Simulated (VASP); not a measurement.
**BP: energy against volume**

BP (zinc blende, F-43m, 11.635 Å³/atom and stress up to 0.01 GPa in the relaxed cell, cube axes along x, y and z) under an equal strain ε along all three axes. r2SCAN in VASP (plane waves, PAW), 600 eV, 12×12×12 Γ-centred mesh, Gaussian smearing 0.05 eV; ions are relaxed, or left where forces stay under 0.02 eV/Å, within the symmetry of each cell.

Here V stands for volume and E for E less E0.

| volume (Å³/atom) | E less E0 (meV/atom) | pressure (GPa) |
|---|---|---|
| 10.619 | ? | ? |
| 10.951 | 23.94 | 11.57 |
| 11.119 | 13.35 | 8.42 |
| 11.290 | 5.91 | 5.44 |
| 11.462 | 1.51 | 2.64 |
| 11.635 | 0.00 | 0.01 |
| 11.811 | 1.28 | -2.47 |
| 11.988 | 5.24 | -4.79 |
| 12.167 | 11.77 | -6.98 |
| 12.347 | 20.74 | -9.03 |

Problem. Using the third-order Birch-Murnaghan form, a cubic in V^(-2/3), estimate the missing E at V = 10.619 from the other rows, showing the fit.

Solution. With u = V^(-2/3) - 0.195, the rows have u = 0.007783, 0.005735, 0.003703, 0.001710, -0.000245, -0.002184, -0.004087, -0.005964, -0.007806. Least squares gives E = 0.032 + 230.20·u + 367088·u² - 277603·u³. Residuals (row less fit): 0.011, -0.023, 0.006, 0.012, 0.002, -0.003, -0.002, -0.005, 0.005; standard error 0.014 (degrees of freedom: 5). Its minimum lies at u = -0.000313, so V0 = (0.194687)^(-3/2) = 11.64. There d²E/du² = 734700, so B0 = (4/9) × 11.64^(-7/3) × 734700 × 0.160218 = 170 GPa (the last factor turns the table's units into GPa). At the withheld row, u = 0.011988, so E = 0.032 + 230.20 × 0.011988 + 367088 × 0.011988² - 277603 × 0.011988³ = 55.068 meV/atom. The calculation gives 55.05 meV/atom, 0.018 meV/atom below the prediction (0.0 % of the range of E in the table). The row lies outside the fitted rows, so this is an extrapolation. From the scatter of the fitted rows alone, a prediction at this place has a standard error of 0.065 meV/atom, so the miss is 0.3 times that.

Other structures, which can take over under pressure, weren't tried. The same form fitted to the pressure column gives B0' = 3.8. Rows are the converged runs of the series near zero and its far end; series whose fitted rows scatter by over a few per cent of the range, as at a crossing or softening among them, aren't shown in this form.
